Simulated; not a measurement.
Start from Mo₃Si in the A15 (Cr3Si type) structure (space group Pm-3n, No. 223; a = 4.906 Å). Axes: x, y, z lie along the cube axes.

Level of theory: PBE (plane waves to 420 eV, PAW, no SOC), earlier PAW set.

Before the change:

The pressure is 0.0 GPa. The shortest interatomic distance comes out as 2.453 Å. The band gap comes out as zero.

The change: strain tensor (xx, yy, zz, yz, xz, xy) = (+0.23, +0.44, −0.32, −1.25, +0.30, −0.41) %, atoms relaxed at fixed cell.

### Question
What happens to the energy relative to the base, pressure, shortest interatomic distance and band gap?

### Answer
The energy grows by 4.3 meV/atom; the pressure (mean of the normal stresses, compression positive) goes from zero to -0.7 GPa; the shortest interatomic distance drops by 0.008 Å, from 2.453 Å to 2.445 Å; the band gap stays zero.

Without a gap, meshes like the base's 10×10×10 leave anisotropic stresses uncertain by several tenths of a GPa, and small strain energies with them. Whether these cells are dynamically stable was not tested. All final runs are without spin polarisation.

The program is a quantum-chemistry and plane-wave code.
